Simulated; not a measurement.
This input is the reference run, HgSe in the zinc blende structure (space group F-43m, No. 216), computed with PBE, no spin-orbit coupling:

Input:
```yaml
crystal:
  lattice:
    - [0, 3.1299926064, 3.1299926064]
    - [3.1299926064, 0, 3.1299926064]
    - [3.1299926064, 3.1299926064, 0]
  atoms:
    - { symbol: Hg, position: [0, 0, 0] }
    - { symbol: Se, position: [0.75, 0.75, 0.75] }
basis: { ecutwfc: 420, ecutrho_ratio: 4, xc_grid: 2, fft_grid_basis: typed }
kpoints: { mp_grid: { grid: [13, 13, 13] } }
hamiltonian:
  xc: pbe
  dispersion: none
  pseudopotentials: { kind: paw }
scf: { occupations: { method: fermi_dirac, width: 0.05 }, convergence: { dr2_threshold: 0.0000000002 } }
output: { forces: true, stress: true }
checkpoint: { write: state.ck, write_every: 1000 }
```

Write the input for this change: biaxial strain +0.50 %, plane normal [001], relaxed out of plane (Cartesian); in-plane vectors clamped, the third vector and the atoms free.


Input:
```yaml
crystal:
  lattice:
    - [4.4486103841, 0, 0]
    - [0, 4.4486103841, 0]
    - [2.224305192, -2.224305192, 3.1221676249]
  atoms:
    - { symbol: Hg, position: [0, 0, 0] }
    - { symbol: Se, position: [0.25, 0.25, 0.5] }
basis: { ecutwfc: 420, ecutrho_ratio: 4, xc_grid: 2, fft_grid_basis: typed }
kpoints: { mp_grid: { grid: [13, 13, 13] } }
hamiltonian:
  xc: pbe
  dispersion: none
  pseudopotentials: { kind: paw }
scf: { occupations: { method: fermi_dirac, width: 0.05 } }
relax: { f_tol: 0.005, max_steps: 50, cell: { stress_tol: 0.01, fix: [a, b, gamma] } }
output: { forces: true, stress: true }
checkpoint: { write: state.ck, write_every: 1000 }
```
This is the input that was run; other choices of cell and start would serve too.

No phonon test of stability was made. All final runs are without spin polarisation.
